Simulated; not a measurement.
A structure of AlN 3C slid on a shuffle plane (in a parent form that need not be the stable one) off equilibrium:

```xyz
12
Lattice="3.1135 0.0000 0.0000 -1.5567 2.6963 0.0000 0.6227 0.0000 15.2528" Properties=species:S:1:pos:R:3 pbc="T T T"
Al     0.0000     0.0000     0.0000
N      0.0000     0.0000     1.9066
Al     0.0000     1.7976     2.5421
N      0.0000     1.7976     4.4487
Al     0.0000     3.5951     5.0843
N      0.0000     3.5951     6.9909
Al     0.0000     0.0000     7.6264
N      0.0000     0.0000     9.5330
Al     0.0000     1.7976    10.1685
N      0.0000     1.7976    12.0752
Al     0.0000     3.5951    12.7107
N      0.6227     3.5951    14.6173
```

The numbers are results of PBE (plane waves to 420 eV, PAW), not measurements. Scalar-relativistic, without spin–orbit coupling. Its k-point mesh 9×9×2, Fermi–Dirac width 0.01 eV.

What forces act on the atoms (eV/Å, in the order given)?


```csv
atom,Fx,Fy,Fz
Al1,-0.103,-0.154,0.299
N2,-0.054,0.004,0.037
Al3,0.008,0.002,-0.031
N4,-0.004,0.000,0.028
Al5,0.001,0.000,-0.028
N6,0.000,0.000,0.027
Al7,0.003,0.000,-0.028
N8,0.016,0.001,0.025
Al9,0.027,0.027,-0.059
N10,0.146,0.210,-0.152
Al11,0.999,0.100,0.317
N12,-1.039,-0.189,-0.436
```
